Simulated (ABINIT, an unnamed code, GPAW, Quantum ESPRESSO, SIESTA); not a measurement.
## BaNaCuClO2 (P4mm, 6 atoms in the cell) computed with different codes at matched settings

Self-consistent single point.

```
BaNaCuClO2
1.0
    3.96882     0.00000     0.00000
    0.00000     3.96882     0.00000
    0.00000     0.00000     7.09879
Na Ba Cu Cl O
1 1 1 1 2
Direct
  0.00000   0.00000   0.02927
  0.00000   0.00000   0.47997
  0.50000   0.50000   0.21486
  0.50000   0.50000   0.74238
  0.00000   0.50000   0.23480
  0.50000   0.00000   0.23480
```

Shared settings, as the unnamed code writes them: kpoints.mp_grid.grid = 3 3 2; scf.occupations.method = fermi_dirac; scf.occupations.width = 0.1 eV. Potentials and cutoffs stand in the table.

```tsv
code	model	pressure (GPa)	largest force (eV/Å)	cutoff
GPAW	PBEsol, GPAW PAW datasets PBEsol (made by gpaw-setup)	–	0.341	950 eV
ABINIT	PBEsol, PAW (JTH v2.0 PBE PAW, files made for PBE)	-3.46	0.309	816 eV
Quantum ESPRESSO	PBEsol, PseudoDojo standard norm-conserving (PBESOL) pseudopotentials	-4.05	0.535	95 Ry
SIESTA	GGA PBEsol, numerical atomic orbitals DZP, PseudoDojo PBEsol standard norm-conserving potentials (rewritten from UPF to PSML)	-4.21	0.632	grid 350 Ry
unnamed code	PBEsol, PAW files made with PBE	-4.09	0.531	default
```

Size of the force on each atom (eV/Å): Sizes of forces hide their directions.

```csv
code,Na1,Ba2,Cu3,Cl4,O5,O6
GPAW,0.197,0.341,0.176,0.160,0.063,0.063
ABINIT,0.174,0.309,0.204,0.147,0.038,0.038
Quantum ESPRESSO,0.215,0.535,0.239,0.176,0.128,0.128
SIESTA,0.555,0.632,0.255,0.233,0.012,0.012
unnamed code,0.217,0.531,0.238,0.172,0.124,0.124
```

A dash marks a value that a program does not give, or that is left out as unsure.

On the unnamed code's run: spin polarisation is off; with an odd number of electrons in the cell that forces a metal, and a magnetic state may lie lower.

The spread over the programs that give each value: pressure within 0.75 GPa; largest force within 0.323 eV/Å.

SIESTA uses small atom-centred bases, whose incompleteness enters pressures, forces and empty levels differently from a plane-wave cutoff. The unnamed code's pressure is given at a fixed set of plane waves, as the other plane-wave codes print theirs; with its correction for the finite basis it is -3.92 GPa. The pressure of GPAW is left out: its cutoff lies under the one at which its stress was checked.

On the base mesh (8 8 5) the same programs gave: the unnamed code pressure -3.95 GPa; Quantum ESPRESSO pressure -3.92 GPa; ABINIT pressure -3.32 GPa; SIESTA pressure -4.22 GPa.

The starting cell comes from a database of computed structures (which also holds hypothetical and non-ambient phases and stackings), without a prior relaxation at this level.

Left out of this page: CP2K (unsound by tests on forces, stress, charge or solver warnings).

Keys are those of the unnamed code.
